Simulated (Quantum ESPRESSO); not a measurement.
Worked example: self-consistent single point of a (001) slab of Bi (cut from a parent of space group no. 166; 6 atoms in the cell) in Quantum ESPRESSO.

Method of the run: PBE, GBRV 1.5 ultrasoft (PBE) pseudopotentials (plane waves; Quantum ESPRESSO).

The change in words: atoms moved at random. Reference geometry:
```xyz
6
Lattice="4.4817 0.0000 0.0000 -2.2409 3.8813 0.0000 0.0000 0.0000 25.5038" Properties=species:S:1:pos:R:3 pbc="T T T"
Bi     2.2409     1.2938     8.0000
Bi     0.0000     0.0000     9.5971
Bi     0.0000     2.5875    11.9533
Bi     2.2409     1.2938    13.5505
Bi     0.0000     0.0000    15.9067
Bi     0.0000     2.5875    17.5038
```

Reference input (self-consistent single point, DFT, PBE, plane waves, GBRV 1.5 ultrasoft (PBE) pseudopotentials): ecutwfc = 40 Ry; ecutrho = 200 Ry; occupations = smearing; smearing = fd; degauss = 0.0073499 Ry; mixing_mode = local-TF; potentials = {Bi: bi_pbe_v1.uspp.F.UPF}; K_POINTS = automatic 5 5 1 0 0 0; conv_thr = 1e-09 Ry; mixing_beta = 0.3. This run's input differs from it in these lines:

```diff
@@ -9,5 +9,3 @@
 &SYSTEM
-  ibrav = 4
-  A = 4.481750373
-  C = 25.503800000
+  ibrav = 0
   nat = 6
@@ -28,10 +26,14 @@
 ATOMIC_POSITIONS {crystal}
-Bi    0.666666667    0.333333333    0.313679000
-Bi    0.000000000    0.000000000    0.376301000
-Bi    0.333333333    0.666666667    0.468687000
-Bi    0.666666667    0.333333333    0.531313000
-Bi    0.000000000    0.000000000    0.623699000
-Bi    0.333333333    0.666666667    0.686321000
+Bi    0.652060000    0.314642000    0.314714000
+Bi   -0.000114000    0.005917000    0.375521000
+Bi    0.329961000    0.673009000    0.466419000
+Bi    0.676257000    0.340811000    0.534103000
+Bi   -0.006023000   -0.003981000    0.623555000
+Bi    0.347859000    0.669603000    0.685688000
 K_POINTS {automatic}
 5 5 1  0 0 0
+CELL_PARAMETERS {angstrom}
+   4.481750000     0.000000000     0.000000000
+  -2.240875000     3.881310000     0.000000000
+   0.000000000     0.000000000    25.503800000
```

Output, abridged:

```
     Self-consistent Calculation

     iteration #  1     ecut=    40.00 Ry     beta= 0.30

---- Real-time Memory Report at c_bands before calling an iterative solver
           499 MiB given to the printing process from OS
           236 MiB allocation reported by mallinfo(arena+hblkhd)
------------------

     negative rho (up, down):  2.764E-01 0.000E+00

     total energy              =   -1112.87193898 Ry
     estimated scf accuracy    <       4.17028565 Ry

     iteration #  2     ecut=    40.00 Ry     beta= 0.30

---- Real-time Memory Report at c_bands before calling an iterative solver
   [... lines left out ...]
           722 MiB given to the printing process from OS
           324 MiB allocation reported by mallinfo(arena+hblkhd)
------------------

     negative rho (up, down):  2.678E-01 0.000E+00

     total energy              =   -1111.60115636 Ry
     estimated scf accuracy    <          2.7E-09 Ry

     iteration # 35     ecut=    40.00 Ry     beta= 0.30

---- Real-time Memory Report at c_bands before calling an iterative solver
           722 MiB given to the printing process from OS
           324 MiB allocation reported by mallinfo(arena+hblkhd)
------------------

     negative rho (up, down):  2.678E-01 0.000E+00
     End of self-consistent calculation

     the Fermi energy is     2.4351 ev

!    total energy              =   -1111.60115637 Ry
     estimated scf accuracy    <          9.7E-10 Ry
     smearing contrib. (-TS)   =      -0.00291263 Ry
     internal energy E=F+TS    =   -1111.59824373 Ry

     convergence has been achieved in  35 iterations

     negative rho (up, down):  2.678E-01 0.000E+00

     Forces acting on atoms (cartesian axes, Ry/au):

     atom    1 type  1   force =     0.00171143    0.01804580   -0.02685257
     atom    2 type  1   force =    -0.00103085   -0.01653934    0.01602292
     atom    3 type  1   force =     0.00633536   -0.00167904    0.02235159
     atom    4 type  1   force =    -0.00645842   -0.00041276   -0.02430985
     atom    5 type  1   force =     0.01385971    0.00594954   -0.00605070
   [... lines left out ...]
     Total force =     0.060100     Total SCF correction =     0.000145
   [... lines left out ...]

     negative rho (up, down):  2.678E-01 0.000E+00
          total   stress  (Ry/bohr**3)                   (kbar)     P=        6.63
   0.00005837   0.00001348  -0.00002554            8.59        1.98       -3.76
   0.00001348   0.00002948  -0.00002420            1.98        4.34       -3.56
  -0.00002554  -0.00002420   0.00004735           -3.76       -3.56        6.97

   JOB DONE.
```

The run converged in 35 iterations. Against the reference run the free energy rises by 16.8 meV/atom and the largest force goes from 0.331 to 0.833 eV/Å. The full log also holds: “c_bands:  1 eigenvalues not converged”.

The starting cell has typed, rounded lattice constants, without a prior relaxation at this level. The slab is cut from that crystal, and its faces are unrelaxed. Its lattice was rescaled in the plane by a random factor within 2.5 % of one. For this run, on top of that: atoms moved at random. Spin-orbit coupling is off.

Cost on one core of a shared machine: roughly 4 min.
